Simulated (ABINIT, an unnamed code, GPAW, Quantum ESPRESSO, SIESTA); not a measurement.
One structure in several programs: WC (P-6m2, 2 atoms in the cell)

Self-consistent single point, at a second geometry (lattice scaled by 0.98). First geometry:

```
CELL_PARAMETERS angstrom
      1.45500    -2.52013     0.00000
      1.45500     2.52013     0.00000
      0.00000     0.00000     2.84000
ATOMIC_POSITIONS crystal
  W  0.00000 0.00000 0.00000
  C  0.33333 0.66667 0.50000
```

Shared settings, as the unnamed code writes them: kpoints.mp_grid.grid = 17 17 15; scf.occupations.method = gaussian; scf.occupations.width = 0.272 eV. Potentials and cutoffs stand in the table.

| code | model | ΔF from the first geometry (meV/atom) | pressure (GPa) | cutoff |
|---|---|---|---|---|
| ABINIT | PBE, PAW (JTH v2.0 PBE PAW) | 70.6 | 32.63 | 21 Ha |
| GPAW | PBE, GPAW PAW datasets PBE (gpaw-data 1.0.1) | 66.3 | – | 950 eV |
| Quantum ESPRESSO | PBE, SSSP 1.1.2 precision (PBE) pseudopotentials | 70.3 | 33.05 | 55 Ry |
| unnamed code | PBE, default PAW files | 66.2 | 31.57 | default |
| SIESTA | GGA PBE, numerical atomic orbitals DZP, PseudoDojo PBE standard norm-conserving potentials (rewritten from UPF to PSML) | 78.6 | 35.98 | grid 350 Ry |

For ABINIT (by 0.5 GPa) the energy change implies a higher mean pressure, against the two pressures, than for the other programs: a sign of finite-basis (Pulay) stress.

A dash marks a value that a program does not give, or that is left out as unsure.

On the unnamed code's run: spin-orbit coupling is off. Spin polarisation is off.

The spread over the programs that give each value: ΔF from the first geometry within 12.4 meV/atom; pressure within 4.41 GPa.

SIESTA uses small atom-centred bases, whose incompleteness enters pressures, forces and empty levels differently from a plane-wave cutoff. The unnamed code's pressure is given at a fixed set of plane waves, as the other plane-wave codes print theirs; with its correction for the finite basis it is 31.92 GPa (the shift of 0.35 GPa shows how far the cutoff is from converged). The pressure of GPAW is left out: its cutoff lies under the one at which its stress was checked. In the pressure, the unnamed code (by 1.06) and SIESTA (by 3.35) lie more than 1 GPa from the median of the plane-wave programs.

The starting cell has typed, rounded lattice constants, without a prior relaxation at this level. For this run, on top of that: lattice scaled by 0.98.

Left out of this page: Elk and FLEUR (not drawn, or without a comparable value).

Keys are those of the unnamed code.
